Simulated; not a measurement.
**W: response to strain**

The parent structure is W in the bcc (W type) structure (space group Im-3m, No. 229; relaxed with 0.1 eV smearing).

```yaml
crystal:
  lattice:
    - [-1.59190, 1.59190, 1.59190]
    - [1.59190, -1.59190, 1.59190]
    - [1.59190, 1.59190, -1.59190]
  atoms:
    - { symbol: W, position: [0.00000, 0.00000, 0.00000] }
```

Cartesian axes are those of the cell as printed.

Strains are applied to the cell and any free atomic positions relax; under biaxial strain the out-of-plane vector relaxes too.

The values are results of an electronic-structure code, PBE, PAW, cutoff 420 eV, without spin-orbit coupling, not measurements.

Candidates:
(a) biaxial strain −3.00 %, plane normal [001], relaxed out of plane
(b) biaxial strain −2.50 %, plane normal [001], relaxed out of plane
(c) biaxial strain +0.50 %, plane normal [001], relaxed out of plane
(d) biaxial strain −1.50 %, plane normal [001], relaxed out of plane
(e) biaxial strain +1.00 %, plane normal [001], relaxed out of plane

Problem. Order them by out-of-plane strain, lowest first.

Solution. (e) biaxial strain +1.00 %, plane normal [001], relaxed out of plane (-0.76 %), (c) biaxial strain +0.50 %, plane normal [001], relaxed out of plane (-0.38 %), (d) biaxial strain −1.50 %, plane normal [001], relaxed out of plane (+1.24 %), (b) biaxial strain −2.50 %, plane normal [001], relaxed out of plane (+2.15 %), (a) biaxial strain −3.00 %, plane normal [001], relaxed out of plane (+2.65 %)

Stability against distortions was not tested. The final runs are not spin-polarised.
